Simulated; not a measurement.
Results of PBEsol (plane waves, PAW) for rutile RuO2.

Numerical settings: plane-wave cutoff 520 eV, 12×12×18 k mesh (along the axes of the cell as run), Fermi–Dirac smearing 0.05 eV, no spin polarisation, scalar-relativistic PAW data made under PBE.

Results at a series of volumes:

| V (Å³/atom) | E − E_lowest (meV/atom) |
|---|---|
| 9.867 | 15.46 |
| 10.072 | 3.72 |
| 10.278 | 0.00 |
| 10.483 | 3.44 |
| 10.689 | 13.26 |

Fit the third-order Birch–Murnaghan equation and give B0 and B′.

V0 = 10.278 Å³/atom, B0 = 279 GPa, B′ = 4.7 (fit to the energies at full precision).

Shape and atoms are relaxed at each volume.

Measured, for comparison: bulk modulus 270 GPa (room temperature, no zero-point or thermal correction; as tabulated in LI and ZENG (2008), arXiv:0807.3251). Computed less measured: bulk modulus +3.3 %. A static lattice is as a rule a little smaller and stiffer than an uncorrected measurement, which can account for part of this in the bulk modulus.

The computed numbers hold no vibrational or temperature effects.

Computing time: about 12 core-minutes (a rough figure).

The program is a code for electronic structure.
